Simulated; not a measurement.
Starting structure for O on the 1x1 (0001) surface of hcp Ti, one in a 2x1 cell, started at the site 'bridge Ti-Ti (span 2.9 Å)'.

```yaml
crystal:
  lattice:
    - [5.87727, 0.00000, 0.00000]
    - [-1.46932, 2.54493, 0.00000]
    - [0.00000, 0.00000, 26.00000]
  atoms:
    - { symbol: Ti, position: [0.33333, 0.33333, 0.36988] }
    - { symbol: Ti, position: [0.83333, 0.33333, 0.36988] }
    - { symbol: Ti, position: [0.16667, 0.66667, 0.45305] }
    - { symbol: Ti, position: [0.66667, 0.66667, 0.45305] }
    - { symbol: Ti, position: [0.33333, 0.33333, 0.54695] }
    - { symbol: Ti, position: [0.83333, 0.33333, 0.54695] }
    - { symbol: Ti, position: [0.16667, 0.66667, 0.63012] }
    - { symbol: Ti, position: [0.66667, 0.66667, 0.63012] }
    - { symbol: O, position: [0.16667, 0.16667, 0.69935] }
```

Computed with PBE (plane waves to 420 eV, PAW).

Slab: 9 atoms, 6.8 Å thick at the start under the adsorbate (thin: gaps and levels are the slab's own); k 6x12x1, smearing 0.1 eV, dipole-corrected; 4 atoms held, the rest relaxed; symmetry of the start imposed; no spin, no spin-orbit, no U, no dispersion correction. Held atoms (counted from 1): 1, 2, 3, 4.

### Question
Which atoms move most when this structure relaxes, how far, and what energy is gained?

### Answer
the energy falls by 3.39 eV. At the end it is bonded to 3 Ti. In PBE it is, or lies within 0.03 eV of, the lowest of the starts that converged. Moves over a fifth of the largest (Å, atoms counted from 1):

| atom | Δx | Δy | Δz |
|---|---|---|---|
| O9 | -0.84 | -0.49 | -0.72 |

Path of the relaxation:

| step | E − E_final (eV) | largest force component (eV/Å) |
|---|---|---|
| 1 | 3.389 | 5.401 |
| 3 | 0.854 | 0.211 |
| 4 | 0.841 | 0.243 |
| 6 | 0.464 | 0.830 |
| 7 | 0.129 | 0.777 |
| 9 | 0.031 | 0.447 |
| 10 | 0.003 | 0.148 |
| 12 | 0.000 | 0.030 |
